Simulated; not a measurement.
Here is the relaxed structure of a cell with a dislocation dipole in AlN (zinc blende, the less common polytype):

```xyz
192
Lattice="21.571 0.000 0.000 10.336 15.253 -0.778 0.000 0.000 6.227" Properties=species:S:1:pos:R:3 pbc="T T T"
Al     2.736     0.121     1.609
N      2.728     2.015     1.634
Al     4.526     2.640     1.633
N      4.514     4.548     1.599
Al     0.041     0.134     0.086
N     21.605     2.008     0.114
Al     1.827     2.650     0.080
N     23.383     4.540     0.066
Al     3.596     5.178     0.035
N     25.132     7.080    -0.045
Al    22.470     5.173     1.624
N     22.445     7.059     1.559
Al     2.736     0.121     4.722
N      2.728     2.015     4.747
Al     4.526     2.640     4.746
N      4.514     4.548     4.712
Al     0.041     0.134     3.200
N     21.605     2.008     3.228
Al     1.827     2.650     3.194
N     23.383     4.540     3.180
Al     3.596     5.178     3.148
N     25.132     7.080     3.068
Al    22.470     5.173     4.737
N     22.445     7.059     4.673
Al     8.112     0.039     1.719
N      8.117     1.979     1.680
Al     9.910     2.625     1.708
N      9.919     4.565     1.663
Al     5.420     0.082     0.073
N      5.422     2.000     0.080
Al     7.223     2.623     0.111
N      7.224     4.556     0.061
Al     9.018     5.198     0.090
N      9.024     7.158     0.026
Al     6.303     5.178     1.604
N      6.275     7.097     1.522
Al     8.112     0.039     4.832
N      8.117     1.979     4.794
Al     9.910     2.625     4.821
N      9.919     4.565     4.777
Al     5.420     0.082     3.187
N      5.422     2.000     3.194
Al     7.223     2.623     3.225
N      7.224     4.556     3.174
Al     9.018     5.198     3.203
N      9.024     7.158     3.139
Al     6.303     5.178     4.717
N      6.275     7.097     4.635
Al     8.056     7.730     1.543
N      7.858     9.644     1.283
Al     9.437    10.472     0.906
N      9.465    12.298     0.930
Al     5.329     7.718    -0.061
N     26.763     9.624    -0.245
Al     6.904    10.306    -0.320
N     28.399    12.191    -0.492
Al     8.561    12.911    -0.616
N     30.143    14.771    -0.626
Al    27.478    12.834     1.061
N     27.463    14.720     0.999
Al     8.056     7.730     4.657
N      7.858     9.644     4.397
Al     9.437    10.472     4.019
N      9.465    12.298     4.043
Al     5.329     7.718     3.052
N     26.763     9.624     2.868
Al     6.904    10.306     2.794
N     28.399    12.191     2.622
Al     8.561    12.911     2.498
N     30.143    14.771     2.487
Al    27.478    12.834     4.174
N     27.463    14.720     4.113
Al    13.509     0.078     1.795
N     13.504     1.987     1.762
Al    15.300     2.623     1.768
N     15.300     4.518     1.794
Al    10.799     0.053     0.214
N     10.806     1.986     0.163
Al    12.605     2.620     0.201
N     12.615     4.539     0.208
Al    14.426     5.167     0.244
N     14.444     7.074     0.322
Al    11.731     5.175     1.762
N     11.752     7.104     1.831
Al    13.509     0.078     4.908
N     13.504     1.987     4.875
Al    15.300     2.623     4.881
N     15.300     4.518     4.908
Al    10.799     0.053     3.328
N     10.806     1.986     3.277
Al    12.605     2.620     3.314
N     12.615     4.539     3.321
Al    14.426     5.167     3.357
N     14.444     7.074     3.435
Al    11.731     5.175     4.876
N     11.752     7.104     4.945
Al    13.589     7.714     1.889
N     13.691     9.623     2.062
Al    14.628    10.258     0.532
N     14.769    12.166     0.734
Al    10.856     7.715     0.273
N     11.012     9.645     0.531
Al    11.989    10.296    -0.976
N     12.095    12.185    -0.779
Al    13.922    12.813    -0.812
N     13.942    14.719    -0.733
Al    11.274    12.879     0.796
N     11.268    14.751     0.852
Al    13.589     7.714     5.003
N     13.691     9.623     5.176
Al    14.628    10.258     3.646
N     14.769    12.166     3.848
Al    10.856     7.715     3.387
N     11.012     9.645     3.644
Al    11.989    10.296     2.138
N     12.095    12.185     2.334
Al    13.922    12.813     2.301
N     13.942    14.719     2.381
Al    11.274    12.879     3.909
N     11.268    14.751     3.965
Al    18.902     0.139     1.718
N     18.900     2.011     1.729
Al    20.702     2.633     1.680
N     20.695     4.502     1.694
Al    16.211     0.099     0.222
N     16.203     1.989     0.208
Al    17.995     2.635     0.181
N     17.991     4.511     0.214
Al    19.795     5.132     0.147
N     19.791     6.986     0.146
Al    17.103     5.153     1.783
N     17.099     7.029     1.848
Al    18.902     0.139     4.832
N     18.900     2.011     4.843
Al    20.702     2.633     4.794
N     20.695     4.502     4.807
Al    16.211     0.099     3.335
N     16.203     1.989     3.322
Al    17.995     2.635     3.295
N     17.991     4.511     3.327
Al    19.795     5.132     3.260
N     19.791     6.986     3.259
Al    17.103     5.153     4.896
N     17.099     7.029     4.962
Al    18.908     7.652     1.719
N     18.906     9.460     1.681
Al    20.494    10.202     1.318
N     20.307    12.115     1.032
Al    16.272     7.717     0.312
N     16.336     9.609     0.468
Al    17.331    10.205    -1.038
N     17.499    12.132    -0.780
Al    19.342    12.689    -0.565
N     19.343    14.648    -0.598
Al    16.612    12.760     0.776
N     16.633    14.689     0.854
Al    18.908     7.652     4.833
N     18.906     9.460     4.794
Al    20.494    10.202     4.432
N     20.307    12.115     4.145
Al    16.272     7.717     3.425
N     16.336     9.609     3.581
Al    17.331    10.205     2.075
N     17.499    12.132     2.334
Al    19.342    12.689     2.548
N     19.343    14.648     2.515
Al    16.612    12.760     3.890
N     16.633    14.689     3.967
Al    24.201     7.715     1.496
N     24.109     9.613     1.330
Al    25.840    10.269     1.287
N     25.728    12.168     1.114
Al    21.528     7.703    -0.003
N     21.469     9.587    -0.188
Al    23.184    10.249    -0.250
N     23.035    12.156    -0.453
Al    24.799    12.804    -0.458
N     24.766    14.705    -0.533
Al    22.085    12.771     1.079
N     22.058    14.690     1.006
Al    24.201     7.715     4.610
N     24.109     9.613     4.444
Al    25.840    10.269     4.401
N     25.728    12.168     4.228
Al    21.528     7.703     3.111
N     21.469     9.587     2.926
Al    23.184    10.249     2.863
N     23.035    12.156     2.661
Al    24.799    12.804     2.656
N     24.766    14.705     2.581
Al    22.085    12.771     4.192
N     22.058    14.690     4.120
```

k-points: Γ-centred 1×1×4 mesh; occupations: Fermi-Dirac, 0.050 eV; spin polarisation not allowed. Spin-orbit coupling is left out.

Question: What energy per length of line does PBE run with an electronic-structure code give over the perfect cell, and how are the core atoms bonded?

Answer: 
- energy over the perfect cell per length of line (core and elastic energy of this array, and the fault between the partials) = 0.725 eV/Å
- number of neighbours within 2.256 Å = 3 for 4 atoms, 4 for 188 atoms
- mean Al-N distance (least to greatest) = 1.905 Å (1.786 to 1.990)
- electronic character of the cell = no gap resolved at this smearing
